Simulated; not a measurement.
# A computed series for Au: point defects

The parent structure is an 8-atom supercell of Au in the fcc (Cu type) structure (space group Fm-3m, No. 225; a = 4.124 Å) at its relaxed geometry.

One neutral defect a cell, atoms relaxed at fixed cell.

Calculations: r2SCAN, no spin-orbit coupling, earlier PAW set.

```tsv
change	largest displacement of a host atom from its site in the perfect cell	pressure
perfect supercell	–	0.0 GPa
W on a Au site, symmetric start	0.00 Å	-2.2 GPa
Au vacancy, symmetric start	0.00 Å	-6.2 GPa
Li interstitial (started 1.75 Å from the nearest host atom)	0.11 Å	16.1 GPa
Rh on a Au site, symmetric start	0.00 Å	-4.5 GPa
H interstitial (started 2.06 Å from the nearest host atom)	0.07 Å	5.9 GPa
```

The cell is small, so the values are those of an ordered compound at a high defect concentration; dilute-limit values will differ. Defects with a symmetric start kept the site's symmetry and may sit on a saddle; the others started slightly shaken. The final runs are not spin-polarised.
